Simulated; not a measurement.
## C on the As site + 1 H (zinc-blende InAs host)

Level of theory: PBE, PAW (plane waves to 420 eV). Details: 64-site cell; 2×2×2 shifted k-points; start: the As site; H antibonding at the neighbour; no spin–orbit coupling; the functional closes the host's gap; energies good to tenths of an eV.

Neighbours after relaxation, in Å: of the C atom: In 2.21, In 2.27, In 2.27, In 2.29; of the H atom: As 1.55, In 2.23, In 3.32, In 3.40, In 3.40, As 3.43, As 3.43.

The name describes the start; the neighbours show where the atoms ended.

| charge | moment (μB) | largest move off a lattice site (Å) |
|---|---|---|
| 0 | not spin-polarised | 0.75 |

Not the lowest form: the same atoms on another site or from another start ended lower, by 1.03 eV at charge 0.
